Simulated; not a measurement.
PbO2, response to strain

Consider PbO$_{2}$ in the rutile structure (space group P4_2/mnm, No. 136; a = 5.082 Å, c = 3.444 Å). Axes: x, y, z lie along a, b, c of the conventional cell.

Strains are applied to the cell and any free atomic positions relax; under biaxial strain the out-of-plane vector relaxes too.

Calculations: PBE, PAW, 420 eV (scalar-relativistic without spin-orbit coupling).

Notes on the quantities. pressure: mean of the normal stresses, compression positive.

```tsv
case	pressure	volume per atom
base	0.0 GPa	14.82 Å³
biaxial strain +0.60 %, plane normal [001], relaxed out of plane	-0.5 GPa	14.93 Å³
biaxial strain +1.20 %, plane normal [001], relaxed out of plane	-1.0 GPa	15.03 Å³
biaxial strain +1.80 %, plane normal [001], relaxed out of plane	-1.5 GPa	15.15 Å³
biaxial strain +2.40 %, plane normal [001], relaxed out of plane	-2.0 GPa	15.26 Å³
biaxial strain +3.00 %, plane normal [001], relaxed out of plane	-2.4 GPa	15.38 Å³
```

Stability against distortions was not tested. All final runs are without spin polarisation.
